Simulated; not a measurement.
# LiH: Hg on a H site, symmetric start (arrangement A)

Start from a 16-atom supercell of LiH in the rock salt structure (space group Fm-3m, No. 225; a = 3.980 Å) at its relaxed geometry.

Perturbation: a neutral Hg on a H site, symmetric start (arrangement A), atoms relaxed at fixed cell.

The values are results of PBEsol/PAW, no SOC, not measurements. Settings: 5×5×5 k-points, 0.01 eV Fermi–Dirac smearing.

```tsv
quantity	base	changed	shift
pressure	0.0 GPa	13.1 GPa	+13.1 GPa
energy gained by relaxation	–	3.16 eV	–
mean distance from the defect site to its nearest host atoms	1.99 Å	2.25 Å	+0.26 Å
```

Final structure:

```yaml
crystal:
  lattice:
    - [0.00000, 3.97991, 3.97991]
    - [3.97991, 0.00000, 3.97991]
    - [3.97991, 3.97991, 0.00000]
  atoms:
    - { symbol: Hg, position: [0.00000, 0.00000, 0.00000] }
    - { symbol: H, position: [0.00000, 0.00000, 0.50000] }
    - { symbol: H, position: [0.00000, 0.50000, 0.00000] }
    - { symbol: H, position: [0.00000, 0.50000, 0.50000] }
    - { symbol: H, position: [0.50000, 0.00000, 0.00000] }
    - { symbol: H, position: [0.50000, 0.00000, 0.50000] }
    - { symbol: H, position: [0.50000, 0.50000, 0.00000] }
    - { symbol: H, position: [0.50000, 0.50000, 0.50000] }
    - { symbol: Li, position: [0.25000, 0.25000, 0.25000] }
    - { symbol: Li, position: [0.28248, 0.28248, 0.71752] }
    - { symbol: Li, position: [0.28248, 0.71752, 0.28248] }
    - { symbol: Li, position: [0.28248, 0.71752, 0.71752] }
    - { symbol: Li, position: [0.71752, 0.28248, 0.28248] }
    - { symbol: Li, position: [0.71752, 0.28248, 0.71752] }
    - { symbol: Li, position: [0.71752, 0.71752, 0.28248] }
    - { symbol: Li, position: [0.75000, 0.75000, 0.75000] }
```

Cost of the whole job for the changed cell (relaxation, final SCF and bands): about 40 core-seconds (a rough figure).

Other magnetic orders, which the real material may have, were not ruled out. In so small a cell the defect repeats every few ångströms: this is an ordered compound, not a dilute defect. A case with no gap was solved on a k-mesh chosen for an insulator, which is coarse for it. The defect started on the symmetric site and kept its symmetry, so it may sit on a saddle. Starting moments died away, wholly or in part, for Hg on a H site; another magnetic solution may exist. The defect cell is spin-polarised and ends with 0.0 μB.
